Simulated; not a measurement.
```yaml
crystal:
  lattice:
    - [3.88988, 0.00000, 0.00000]
    - [-1.94494, 3.36874, 0.00000]
    - [0.00000, 0.00000, 19.12160]
  atoms:
    - { symbol: Al, position: [0.00000, 0.00000, 0.00004] }
    - { symbol: P, position: [0.00000, 0.00000, 0.12512] }
    - { symbol: Al, position: [0.66667, 0.33333, 0.16660] }
    - { symbol: P, position: [0.66667, 0.33333, 0.29130] }
    - { symbol: Al, position: [0.33333, 0.66667, 0.33320] }
    - { symbol: P, position: [0.33333, 0.66667, 0.45826] }
    - { symbol: Al, position: [0.66667, 0.33333, 0.50004] }
    - { symbol: P, position: [0.66667, 0.33333, 0.62507] }
    - { symbol: Al, position: [0.33333, 0.66667, 0.66688] }
    - { symbol: P, position: [0.33333, 0.66667, 0.79193] }
    - { symbol: Al, position: [0.66667, 0.33333, 0.83343] }
    - { symbol: P, position: [0.66667, 0.33333, 0.95814] }
```

These are PBE (plane waves to 420 eV, PAW) values and carry that method's errors. Spin–orbit coupling is left out; PBE gaps are too small against experiment. Its k-point mesh 9×9×2, Fermi–Dirac width 0.01 eV.

Question: Which polytype is this, and how does it compare with the cubic form?

Answer: AlP 6H (hchhhc), stacking ACBCBC, hexagonality 67 %, space group P3m1 (a stacking that need not occur in nature); +2.3 meV/atom against 3C, layer spacing over a = 0.8193 (ideal 0.8165), PBE gap 1.92 eV.
